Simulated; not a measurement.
C (hexagonal diamond, lonsdaleite, P6_3/mmc), r2SCAN, rigid bands: Condition of this run: biaxial stress in the c plane of 33 GPa (compression positive) (the target of the relaxation). band gap 3.30 eV, N_c = 1.12e19 cm⁻³ and N_v = 1.83e19 cm⁻³ at 300 K, conductivity masses along y (a = (2.44, 0.00, 0.00) Å; b = (-1.22, 2.12, 0.00) Å; c = (0.00, 0.00, 4.16) Å) of 0.440 mₑ (electrons) and 0.428 mₑ (holes). Take k_BT = 0.02585 eV.

**Question.** Find the intrinsic carrier density and the intrinsic Fermi level.

**Answer.** n_i = √(N_c N_v) exp(−E_g/2k_BT) = 1.43e19 × exp(−63.82) = 2.7e-9 cm⁻³. The level lies (k_BT/2) ln(N_v/N_c) = 6 meV from mid-gap (positive towards the conduction band). Each 0.1 eV added to the gap lowers n_i by a factor of 6.9.

**Question.** What thermal injection velocity √(2k_BT/πm) limits a ballistic channel along the direction named?

**Answer.** 8.11e6 cm/s for electrons and 8.22e6 cm/s for holes, a ratio of √(m_h/m_e) = 0.986, for dilute carriers.

**Question.** A film of it is 2 nm thick, with its normal along the direction named. Estimate the confinement energies in an infinite well.

**Answer.** ħ²π²/(2m t²) = 0.376 eV·nm²/(m/mₑ × t²) gives 214 meV for electrons and 220 meV for holes, so the gap would widen to about 3.73 eV. Finite barriers and nonparabolic bands lower this, and with several valleys or bands the heaviest mass along the normal sets the lowest level, not this average.

Rigid, parabolic bands with the computed gap; masses take one relaxation time for all states. Spin-orbit coupling is left out. Geometry: cell and atoms relaxed with PBEsol.
